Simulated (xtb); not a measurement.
xtb 6.7.1, GFN1-xTB: Ca(NMe2)(acac)(tmeda) (CC1=CC(C)=[O]->[Ca]2([O]1)([N](C)C)<-[N](C)(C)CC[N]->2(C)C), 48 atoms. The geometry is a generated start, not checked to be a minimum at this level.

* **run flags**: --grad
* **method**: GFN1-xTB
* **--acc**: 1 (default)
* **--etemp (K)**: 300 (default)
* **basis functions**: 140
* **valence electrons**: 110

One run each on 1 thread. Values of broydamp tried: 0.02, 0.05, 0.1, 0.2, 0.4 (default), 0.6, 0.8, 1.

Which value of broydamp needs the fewest SCC iterations, and what happens away from it?

Fewest SCC iterations: 0.4 (default) with 11. The count rises to 25 at 0.02. All converge to one solution.

```
broydamp       SCC iterations            end
-------------  --------------  -------------
0.02                       25  same solution
0.05                       22  same solution
0.1                        20  same solution
0.2                        17  same solution
0.4 (default)              11  same solution
0.6                        14  same solution
0.8                        16  same solution
1                          19  same solution
```
